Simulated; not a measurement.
**Pressure series in SiC**

The parent structure is SiC (space group Pnma, No. 62; a = 5.814 Å, b = 3.125 Å, c = 5.189 Å).

Cell and atoms are relaxed at each pressure.

Computed with PBEsol (plane waves to 420 eV, PAW, spin-orbit coupling left out).

```json
[
 {"P (GPa)": "-2.00", "V (Å³/atom)": "11.940"},
 {"P (GPa)": "-1.00", "V (Å³/atom)": "11.862"},
 {"P (GPa)": "0.29", "V (Å³/atom)": "11.761"},
 {"P (GPa)": "0.69", "V (Å³/atom)": "11.730"},
 {"P (GPa)": "1.50", "V (Å³/atom)": "11.666"},
 {"P (GPa)": "3.00", "V (Å³/atom)": "11.543"},
 {"P (GPa)": "5.00", "V (Å³/atom)": "11.369"},
 {"P (GPa)": "7.50", "V (Å³/atom)": "11.136"},
 {"P (GPa)": "10.00", "V (Å³/atom)": "10.897"}
]
```

A third-order Birch–Murnaghan fit to these points gives V₀ = 11.78 Å³/atom, B₀ = 150 GPa and B₀′ = -2.5. At P = 10 GPa the volume is 92.5 % of V₀.

No symmetry-breaking start was tried, so stability is untested. The base is a generated model structure; SiC need not exist in this form. This is not the ambient-pressure structure of SiC.

The program is a first-principles code.
